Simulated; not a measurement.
Starting structure for a constructed model of the (0001) surface of hcp Re, a pseudomorphic layer of Nb in the host's stacking (bottom of the slab: a bare face, its two planes held).

```xyz
7
Lattice="2.7757 0.0000 0.0000 -1.3879 2.4038 0.0000 0.0000 0.0000 30.5000" Properties=species:S:1:pos:R:3 pbc="T T T"
Re     1.3879     0.8013     8.2235
Re     0.0000     1.6026    10.4640
Re     1.3879     0.8013    12.7046
Re     0.0000     1.6026    14.9451
Re     1.3879     0.8013    17.1856
Re     0.0000     1.6026    19.4261
Nb     1.3879     0.8013    22.2765
```

Method: PBE (plane waves to 420 eV, PAW).

Model: 7-atom slab, 14.1 Å thick at the start, 15x15x1 mesh, Fermi-Dirac 0.1 eV, dipole correction, 2 atoms held, the rest relaxed; symmetry of the start imposed; no spin, no spin-orbit, no U. Held atoms (counted from 1): 1, 2.

Problem. Which atoms move most when this structure relaxes, how far, and what energy is gained?

Solution. the energy falls by 0.41 eV. It is one candidate, not shown to be the stable structure of the face. Moves over a fifth of the largest (Å, atoms counted from 1):

| atom | Δx | Δy | Δz |
|---|---|---|---|
| Nb7 | 0.00 | 0.00 | -0.42 |

Path of the relaxation:

```csv
step,E − E_final (eV),largest force component (eV/Å)
1,0.409,1.408
2,0.085,0.667
3,0.007,0.187
4,0.000,0.027
5,0.000,0.005
```
